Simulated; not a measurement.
The parent structure is TlBr in the CsCl type structure (space group Pm-3m, No. 221; a = 4.0530 Å).

Method: Kohn–Sham DFT with the PBE functional, run with PAW and 420 eV plane waves, no spin-orbit coupling, earlier PAW set.

One change was made to it. Results:

```
quantity                          base    after
-----------------------------  -------  -------
shortest interatomic distance  3.510 Å  3.354 Å
band gap                       2.00 eV     zero
```

Task: Which change produced these results?
A. Tl → Bi
B. Tl → B
C. Br → As

Result: A, Tl → Bi. For comparison, the shortest interatomic distance in the other runs: Tl → B gives 2.970 Å; Br → As gives 3.190 Å.

With Tl present, leaving out spin-orbit coupling can change the band edges. Stability against distortions was not tested. As relaxed here, BiBr, BBr and TlAs are hypothetical phases, not in the database extracts checked. The final runs are not spin-polarised. The zero or small gap of BBr can change with the level of theory.
